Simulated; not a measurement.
The parent structure is BeTe in the zinc blende structure (space group F-43m, No. 216; a = 5.664 Å). Axes: x, y, z lie along the cube axes.

Levels (PAW): PBE (420 eV, no spin-orbit coupling); HSE06 (420 eV, no spin-orbit coupling).

Its gap is 2.03 eV with PBE and 2.70 eV with HSE06.

One thing is altered: uniaxial strain ε_zz = +5.20 %, all other strain components held at zero, atoms relaxed at fixed cell.

With PBE the gap becomes 1.95 eV.

Question: If the HSE06 correction stayed the same, what would the HSE06 gap be, and what does the HSE06 run give?

Answer: A rigid correction of +0.67 eV gives 2.62 eV. The HSE06 run gives 2.62 eV, so the two effects roughly add.

Single points use the geometry relaxed with PBE. The hybrid gap comes from the SCF mesh plus the semilocal run's edge points and a few special points and is an upper bound. With Te present, leaving out spin-orbit coupling can change the band edges. No phonon test of stability was made.
